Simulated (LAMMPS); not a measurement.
Consider a symmetric tilt boundary about [1-10] in Cu (fcc), boundary plane (552) of one grain on (-5-52) of the other (0 K).

Computed with classical force field (static), pair style eam/alloy, file CuTa.eam.alloy (LAMMPS).

boundary energy (lowest found): 0.578 J/m²
excess volume: 0.57 Å
Σ: 27
rotation about the axis: 148.4 °
disorientation (full cubic symmetry): 31.59 °
largest excess energy of an atom: 0.094 eV
lattice constant at 0 K: 3.615 Å
strongest segregation energy of Ta (against a site inside a grain; negative favours the boundary): -0.22 eV
share of the sites tried (only those nearest the boundary plane) that bind Ta by over 0.05 eV: 43 %
cost: roughly 3 core-minutes

Potential: file CuTa.eam.alloy of the LAMMPS distribution; its header cites X. W. Zhou, R. A. Johnson,  H. N. G. Wadley, Phys. Rev. B, 69, 144113 (2004).

Caution: the lowest energy was reached by 1 of 32 starts, so a lower structure may have been missed.
